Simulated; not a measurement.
Start from Mg2Ge in the anti-fluorite structure (space group Fm-3m, No. 225; a = 6.364 Å).

Levels (PAW): PBEsol (420 eV, scalar-relativistic without spin-orbit coupling); HSE06 (420 eV, no spin-orbit coupling).

The geometry is relaxed with PBEsol.

| Property | Result |
|---|---|
| PBEsol lowest conduction level above the VBM at special points | X 0.08 eV; U 0.69 eV; K 0.69 eV; Γ 1.03 eV |

**Question.** What does HSE06 give at this geometry for the lowest conduction level above the VBM at special points?

**Answer.** The lowest conduction level above the VBM at special points goes from X 0.08 eV; U 0.69 eV; K 0.69 eV; Γ 1.03 eV to X 0.51 eV; U 1.16 eV; K 1.16 eV; Γ 1.76 eV.

Single points use the geometry relaxed with PBEsol. The hybrid gap comes from the SCF mesh plus the semilocal run's edge points and a few special points and is an upper bound. The levels and masses belong to the bands next to the band gap. Stability against distortions was not tested.
